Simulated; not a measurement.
The reference is InHO$_{2}$ (space group Pmn2_1, No. 31; a = 3.292 Å, b = 4.563 Å, c = 5.294 Å).

Modification: every lattice vector is stretched by 0.47 %, atoms relaxed at fixed cell.

Levels (PAW): PBEsol (420 eV, no SOC); r2SCAN (500 eV, no spin-orbit coupling); HSE06 (420 eV, scalar-relativistic without spin-orbit coupling).

One geometry, relaxed with PBEsol, under each level:

| level | band gap | lowest conduction level above the VBM at special points | pressure |
|---|---|---|---|
| PBEsol | 1.89 eV | Γ 1.89 eV; Y 4.50 eV; Z 4.73 eV; T 5.61 eV | -1.82 GPa |
| r2SCAN | 2.54 eV | Γ 2.54 eV; Y 5.21 eV; Z 5.38 eV; T 6.33 eV | -2.57 GPa |
| HSE06 | ? | ? | – |

**Question.** Give the withheld HSE06 results.

**Answer.** 
- HSE06, band gap: 3.51 eV
- HSE06, lowest conduction level above the VBM at special points: Γ 3.51 eV; Y 6.26 eV; Z 6.45 eV

Single points use the geometry relaxed with PBEsol. Their cutoffs differ, which shifts pressures a little. The cells carry an imposed strain or load. No phonon test of stability was made.
